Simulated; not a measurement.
C2/m GeAs: pressure 7.5 GPa

Base system: GeAs (space group C2/m, No. 12; a = 15.231 Å, b = 3.824 Å, c = 9.393 Å, α = γ = 90.00°, β = 99.33°; the known layered monoclinic form, with cell and atoms relaxed in PBEsol; the b axis lies within the layers).

The change: a hydrostatic pressure of 7.5 GPa.

Calculations: unnamed code, PBEsol, PAW, cutoff 420 eV, spin-orbit coupling left out. k-mesh 7×7×3 (Γ-centred); smearing 0.05 eV (Fermi–Dirac).

* **Density**: 6.20 g/cm³ (base 5.45 g/cm³)
* **Shortest interatomic distance**: 2.390 Å (base 2.452 Å)
* **Enthalpy H = E + PV relative to the base's energy**: +0.98 eV/atom
* **Band gap**: 0.28 eV (uncertain: the edges were sought along high-symmetry lines, and the true ones may lie off them, which would make the gap smaller; both cells) (base 0.17 eV)

Load acts through the strain it causes; cell and atoms are relaxed under it. No phonon test of stability was made. No other phases were tried under pressure. No dispersion term is included in the PBEsol runs. The zero or small gap of GeAs can change with the level of theory.
